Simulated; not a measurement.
This concerns the formation energy of Ba3SrTi4O12 (P4mm) from the elements. Reaction: Sr (fcc) + 4 Ti (hcp) + 3 Ba (bcc) + 6 O2 (gas) → Ba3SrTi4O12 (P4mm). The sign is products less reactants. The value is per atom of the solid.

Ba3SrTi4O12 (P4mm), 20 atoms in the cell; this is a structure built by hand that this text hasn't matched to a measured one; spin state with PBE: run without spin, k-point mesh 8×8×2 on the run's own vectors.
```yaml
crystal:
  lattice:
    - [3.97190, 0.00000, 0.00000]
    - [0.00000, 3.97190, 0.00000]
    - [0.00000, 0.00000, 16.58741]
  atoms:
    - { symbol: Ba, position: [0.00000, 0.00000, 0.00632] }
    - { symbol: O, position: [0.50000, 0.50000, 0.99356] }
    - { symbol: Ti, position: [0.50000, 0.50000, 0.13692] }
    - { symbol: O, position: [0.50000, 0.00000, 0.12532] }
    - { symbol: O, position: [0.00000, 0.50000, 0.12532] }
    - { symbol: Ba, position: [0.00000, 0.00000, 0.25908] }
    - { symbol: O, position: [0.50000, 0.50000, 0.24675] }
    - { symbol: Ti, position: [0.50000, 0.50000, 0.39048] }
    - { symbol: O, position: [0.50000, 0.00000, 0.37872] }
    - { symbol: O, position: [0.00000, 0.50000, 0.37872] }
    - { symbol: Ba, position: [0.00000, 0.00000, 0.51264] }
    - { symbol: O, position: [0.50000, 0.50000, 0.50025] }
    - { symbol: Ti, position: [0.50000, 0.50000, 0.64308] }
    - { symbol: O, position: [0.50000, 0.00000, 0.63245] }
    - { symbol: O, position: [0.00000, 0.50000, 0.63245] }
    - { symbol: Sr, position: [0.00000, 0.00000, 0.76210] }
    - { symbol: O, position: [0.50000, 0.50000, 0.75147] }
    - { symbol: Ti, position: [0.50000, 0.50000, 0.88291] }
    - { symbol: O, position: [0.50000, 0.00000, 0.87083] }
    - { symbol: O, position: [0.00000, 0.50000, 0.87083] }
```

Sr (fcc, Fm-3m), 1 atom in the cell, k-point mesh 18×18×18 on the run's own vectors. Conventional cell: a = b = c = 6.0386 Å, α = β = γ = 90.00°.

Ti (hcp, P6₃/mmc), 2 atoms in the cell; spin state with PBE: run without spin, k-point mesh 24×24×14 on the run's own vectors. Conventional cell: a = 2.9399 Å, b = 2.9399 Å, c = 4.6538 Å, α = 90.00°, β = 90.00°, γ = 120.00°.

Ba (bcc, Im-3m), 1 atom in the cell, k-point mesh 18×18×18 on the run's own vectors. Conventional cell: a = 5.020 Å, b = 5.020 Å, c = 5.020 Å, α = 90.00°, β = 90.00°, γ = 90.00°.

An isolated O2 molecule (triplet) in a box of 11 × 11 × 13 Å.

Plane-wave PAW calculations with the program, its default PAW set, cutoff 420 eV, 500 eV for r2SCAN. The structures are at rest with PBE; other levels are single points on them. HSE06 runs on coarser k-point meshes, mended by the PBE difference between the two meshes. Some cells are metallic or hold partly filled levels, where a hybrid on a coarse mesh is less sure. Neutral cells; Fermi-Dirac smearing of at most 0.10 eV in the solids, energies taken to zero width. The lattices are those relaxed with PBE, so at other levels the solids can be strained, which adds to the spread. Larger cells are relaxed from a start prepared with the learned potential CHGNet, on a coarser mesh till forces fall under 0.03 eV/Å, which some starts already meet. A dispersion term (D3(BJ), or D4 for r2SCAN) was computed beside these levels and is taken off wherever the name lacks it. No zero-point or thermal terms. The structures are the rest points that the relaxations reached, not proven lowest. The runs are scalar-relativistic, without spin-orbit coupling.

Q: What is the computed value (r2SCAN)?

A: -3.42 eV/atom, for Sr (fcc) + 4 Ti (hcp) + 3 Ba (bcc) + 6 O2 (gas) → Ba3SrTi4O12 (P4mm).

Q: List the value at the remaining levels and say how far they part.

A: 
```csv
Level,value (eV/atom),less r2SCAN
HSE06,-3.25,0.17
```

The levels shown span 0.17 eV/atom, from r2SCAN (-3.42) to HSE06 (-3.25).
